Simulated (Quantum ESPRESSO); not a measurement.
Quantum ESPRESSO is run on a (110) slab of In (cut from a parent of space group no. 139; 6 atoms in the cell), and the run fails. The aim is a self-consistent single point with DFT, PBE, plane waves, GBRV 1.5 ultrasoft (PBE) pseudopotentials.

Cell that was meant: a = 5.0940 Å, b = 4.7096 Å, c = 16.6096 Å, α = 90.00°, β = 90.00°, γ = 90.00°.

Part of the input:

```fortran
/
&system
 ibrav = 0
 nat = 7
 ntyp = 1
 ecutwfc = 40
 ecutrho = 200
[...]
In    0.5000000000    0.7500000000    0.5000000000
In    0.0000000000    0.7500000000    0.6387630000
In    0.5000000000    0.2500000000    0.6387630000
In    0.5346880000    0.2688890000    0.3630060000
K_POINTS automatic
4 4 1  0 0 0
```

Output (repeated stretches shortened):

```
     Self-consistent Calculation

     iteration #  1     ecut=    40.00 Ry     beta= 0.30

 %%%%%%%%%%%%%%%%%%%%%%%%%%%%%%%%%%%%%%%%%%%%%%%%%%%%%%%%%%%%%%%%%%%%%%%%%%%%%%
     Error in routine cdiaghg (175):
     S matrix not positive definite
 %%%%%%%%%%%%%%%%%%%%%%%%%%%%%%%%%%%%%%%%%%%%%%%%%%%%%%%%%%%%%%%%%%%%%%%%%%%%%%

     stopping ...
```

Problem. Read the log: what does the program object to, and what is the fix?

Solution. The fault is one atom entered twice; here the program stops on it instead of giving results. To fix it, remove the duplicate atom. The program stopped with an error at about iteration 1.

An input that runs soundly differs in these lines (not the only fix; some lines may just follow from the change or write a value another way):
```diff
- nat = 7
+ nat = 6
-In    0.5346880000    0.2688890000    0.3630060000
```

With that input, the run converged in 16 iterations: free energy E − TS -10895.1149 eV; Fermi level (on the code's own zero) 1.63 eV; largest force (vector length) 0.090 eV/Å (DFT, PBE, plane waves, GBRV 1.5 ultrasoft (PBE) pseudopotentials).

On the sound input: the starting cell comes from a database of computed structures (which also holds hypothetical and non-ambient phases and stackings), without a prior relaxation at this level. The slab is cut from that crystal, and its faces are unrelaxed. Its lattice was rescaled in the plane by a random factor within 2.5 % of one. Without a gap this mesh is coarse (it stands for a supercell whose shortest in-plane vector is 19 Å).
